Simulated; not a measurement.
Surface energy of the (211) surface of ceria in its 1x1 cell (cut with top plane Ce + 2 O, bottom plane Ce + 2 O), outermost plane spacing 1.12 Å in the ideal cut, worked from total energies, which count from the potentials' own zero.

The numbers are results of PBE (plane waves to 420 eV, PAW), not measurements.

Model: 33-atom slab, Ce11O22, 11.2 Å thick at the start, 7x3x1 mesh, Fermi-Dirac 0.025 eV, dipole correction, all atoms relaxed; start symmetry kept, larger cells not searched; no spin, no spin-orbit, no U.

```csv
quantity,value
"slab, Ce11O22",-84868.6493 eV
"bulk cell, CeO2, on the slab's in-plane mesh",-7715.8261 eV
area of one face,36.572 Å²
```

### Question
What surface energy follows, as the mean over the slab's two faces?

### Answer
the slab holds N = 11 bulk cells, so E(slab) − N·E(bulk) = 5.438 eV. Divided by 2A = 73.14 Å² this is 74.3 meV/Å², and with 1 eV/Å² = 16.02 J/m², γ = 1.19 J/m².
